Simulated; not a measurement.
A zone-centre phonon calculation of GaSb (F-43m, 2 atoms in the cell) with the program.

Method: PBE, PAW files (plane waves).

```
GaSb
1.0
    0.00000     3.14195     3.14195
    3.14195     0.00000     3.14195
    3.14195     3.14195     0.00000
Ga Sb
1 1
Cartesian
  0.00000   0.00000   0.00000
  4.71292   4.71292   4.71292
```

Reference input (self-consistent single point, DFT, PBE, plane waves, PAW files): kpoints.mp_grid.grid = 9 9 9; hamiltonian.xc = pbe; hamiltonian.pseudopotentials = {kind: paw} (an earlier, softer set of the program's PAW files); scf.occupations.method = gaussian; scf.occupations.width = 0.1 eV. This run's input differs from it in these lines:

```diff
@@ -16,6 +16,4 @@
   occupations: { method: gaussian, width: 0.1 eV }
-output:
-  forces: true
-  eigenvalues: true
-  stress: true
+phonons:
+  method: dfpt
```

The program printed (abridged):

```
SCF iter   1: F=—  HF=-10267.966100 eV  |F-HF|=—  |Δ(HF+E_count)|=         —  Δρ=2.98e-2  dr2=3.82e-1  ethr=3.10e-3  ⟨swp⟩=5.9  Hψ=7073  notcnv=0
all-band conjugate gradients solve this SCF's bands
preconditioner: auto → none
SCF iter   2: F=—  HF=-10267.922009 eV  |F-HF|=—  |Δ(HF+E_count)|=   4.41e-2  Δρ=1.36e-2  dr2=7.03e-2  ethr=1.36e-3  ⟨swp⟩=2.1  Hψ=2259  notcnv=0
   [... lines left out ...]
SCF iter   7: F=—  HF=-10267.918608 eV  |F-HF|=—  |Δ(HF+E_count)|=   4.27e-7  Δρ=7.99e-6  dr2=3.74e-8  ethr=3.09e-9  ⟨swp⟩=2.0  Hψ=2401  notcnv=0
SCF iter   8: F=—  HF=-10267.918608 eV  |F-HF|=—  |Δ(HF+E_count)|=   9.42e-8  Δρ=1.55e-6  dr2=1.46e-9  ethr=1.34e-10  ⟨swp⟩=2.0  Hψ=2402  notcnv=0
SCF iter   9: F=—  HF=-10267.918608 eV  |F-HF|=—  |Δ(HF+E_count)|=   1.12e-9  Δρ=3.10e-7  dr2=3.08e-11  ethr=5.23e-12  ⟨swp⟩=2.0  Hψ=2402  notcnv=0
SCF iter  10: F=-10267.918608 eV  HF=-10267.918608 eV  |F-HF|=1.82e-12  |Δ(HF+E_count)|=  9.09e-12  Δρ=3.41e-8  dr2=6.86e-13  ethr=1.00e-12  ⟨swp⟩=6.1  Hψ=6174  notcnv=0
SCF 1 converged in 10 iterations: F = -10267.918608 eV  dr2 = 6.86e-13
DFPT response loops at Γ: preconditioner auto → Kerker (q_TF=auto, 2.390 Å⁻¹) (partly filled bands, converged f_vac=0.104) …
Free energy (F): -10267.918608 eV
Internal energy: -10267.918379 eV  (E = F + TS)
E sigma→0 (E₀):  -10267.918493 eV
Entropy (-TS):   -0.000229 eV (-0.114 meV/atom)
Fermi energy:    6.846152 eV
--- Phonons (Γ-DFPT): 2 representative perturbations + reference, on 75 of 729 k-points (Σ response iterations 6) ---
  k mesh reduced under 8 symmetry operations, with k and −k counted as one. Each operation leaves every solved displacement unchanged or reverses it
  ASR residual: 4.357e-5 → 0.000e0 eV/Å²; symmetrization residual: 6.225e-6 eV/Å²
  ASR residual per site (eV/Å²): 2.53e-5 4.36e-5
  Γ frequencies (cm⁻¹): 0.00 0.00 0.00 199.02 199.02 199.02
  non-analytic LO–TO correction: not included (Born effective charges unavailable; polar crystals: no LO–TO splitting at Γ)
```

The run converged in 10 iterations. PBE leaves no gap here, though real GaSb is a semiconductor. The response is therefore that of partly filled bands, and the optical frequency can depend on the k-mesh and smearing, which were not varied. The three optical modes coincide because the LO–TO splitting of the real, polar crystal is left out. 

Summary of the result:
```
Item                                                                      Result
--------------------------------------------------------  ----------------------
Free energy E − TS (on the zero of these files)                   -10267.9186 eV
Fermi level (on the code's own zero)                                     6.85 eV
Zone-centre frequencies (cm⁻¹; negative means imaginary)  0, 0, 0, 199, 199, 199
```

The starting cell comes from a database of computed structures (which also holds hypothetical and non-ambient phases and stackings), without a prior relaxation at this level. Its lattice was rescaled by a random factor within 2.5 % of one. The cell is stretched at this level (pressure about -1.4 GPa), so the frequencies are not those of the relaxed crystal.

Cost on one core of a shared machine: roughly 40 s.

Keys are those of the program.
